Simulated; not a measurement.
Input:

```xyz
8
Lattice="4.0529 0.0000 0.0000 0.0000 4.0660 5.7592 0.0000 -4.0660 5.7592" Properties=species:S:1:pos:R:3 pbc="T T T"
Se     2.0264     0.0000     7.3363
Se     0.0000     2.1270     4.2552
Se     0.0000    -2.1270     4.2552
Se     2.0264     0.0000     1.4446
Zn     0.0000     0.0000     0.0088
Zn     2.0264    -2.0194     2.8799
Zn     2.0264     2.0194     2.8799
Cd     0.0000     0.0000     5.7362
```

No spin polarisation.

Computed with DFT with PBEsol, PAW potentials and a 420 eV plane-wave cutoff, scalar-relativistic without spin-orbit coupling. k-mesh 8×5×5 (Γ-centred); smearing 0.05 eV (Fermi–Dirac).

Task: Predict the gap character, band gap, electron mass and valence-band top at Γ.

Result: The gap character (in this cell's own zone, which can be folded) is direct at Γ. The band gap comes out as 0.87 eV and the electron mass is 0.077 mₑ along x, 0.080 mₑ along y, 0.082 mₑ along z (Cartesian axes, at Γ). The valence-band top at Γ (three highest levels, from the VBM) is 0.00, -0.08, -0.09 eV.

These are small ordered cells, not random alloys; other orderings at the same x differ. Effective masses come from finite differences of ±0.01 Å⁻¹. Whether these cells are dynamically stable was not tested. The cell was made from ZnSe by this change: x(Cd) = 0.25, 8 atoms, Amm2.
